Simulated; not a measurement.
```xyz
48
Lattice="10.1772 -0.0063 -0.8641 -0.0065 9.3864 0.0001 0.4829 0.0002 5.6912" Properties=species:S:1:pos:R:3 pbc="T T T"
Ti     1.5907     2.3424     3.7822
Sn     1.5517     7.0751     3.6712
Sn     6.7157     2.3067     3.2330
Ti     6.6954     7.0387     3.3489
Sn     3.9402     2.3310     1.5627
Sn     4.0059     7.0508     1.5570
Ti     9.1388     2.2763     1.0638
Ti     8.9747     7.0996     1.0775
Ti     4.2110     4.6905     4.3703
Sn     4.2147     9.3841     4.4463
Sn     9.2956     4.6879     3.8845
Ti     9.2964     9.3809     3.9363
Ti     1.2730    -0.0053     0.8619
Sn     1.3322     4.6982     0.8830
Ti     6.5233     0.0006     0.4162
Sn     6.4622     4.6838     0.4473
O      0.8203     1.0451     4.9554
O      0.8186     5.7644     5.0542
O      5.9657     1.0807     4.6497
O      5.8969     5.7936     4.5523
O      4.7085     3.6347     0.1890
O      4.8389     8.3567     0.2308
O      9.7728     3.5392    -0.1740
O      9.8085     8.3136    -0.1332
O      4.9551     3.4701     3.1121
O      5.0421     8.0814     3.0857
O     10.1393     3.3229     2.6059
O      9.9542     8.1541     2.7125
O      0.5691     1.2339     2.0839
O      0.4616     6.0025     2.2300
O      5.7248     1.2242     1.7018
O      5.7469     5.9987     1.7995
O      2.5811     3.5884     4.8336
O      2.5294     8.3013     4.9413
O      7.6714     3.6176     4.4725
O      7.6530     8.3372     4.3750
O      2.8958     1.0250     0.3960
O      3.0173     5.7470     0.3324
O      8.1132     1.0619     0.0111
O      8.1413     5.8364    -0.0356
O      3.1763     1.3003     3.2443
O      3.2665     5.9116     3.2551
O      8.4490     1.2215     2.8405
O      8.2485     6.0531     2.7665
O      2.2653     3.3833     2.0951
O      2.2702     8.1578     1.9947
O      7.5472     3.3795     1.6287
O      7.4168     8.1483     1.5019
```

All values below come from PBE (plane waves to 420 eV, PAW). Spin–orbit coupling is left out; the runs are not spin-polarised. Its k-point mesh 2×2×4, Fermi–Dirac width 0.01 eV.

Give the composition and order of this alloy cell, and its volume, bond lengths and gap.

A 48-atom cell of (Ti,Sn)O2 started in the monoclinic (baddeleyite) structure, site fractions Ti 0.500, Sn 0.500, short-range order 0.00 in the first shell of the mixed sites (0 is random, a negative value favours unlike neighbours), space group P2 at the end.
```
Item                                                                                                                                                                                                                       Value
----------------------------------------------  --------------------------------------------------------------------------------------------------------------------------------------------------------------------------------
volume per atom                                                                                                                                                                                                         11.41 Å³
O–Ti bonds                                                                                                                                                                          2.005 Å on average, from 1.853 to 2.272 (48)
O–Sn bonds                                                                                                                                                                          2.087 Å on average, from 2.017 to 2.215 (48)
check of the structure type                     not passed: over a tenth of the atoms count other neighbours than the ideal type within 1.2 times their shortest bond (scaled by covalent radii), so no mixing enthalpy is given
PBE gap over the mesh and listed points off it                                                                                                                                                                           2.61 eV
```
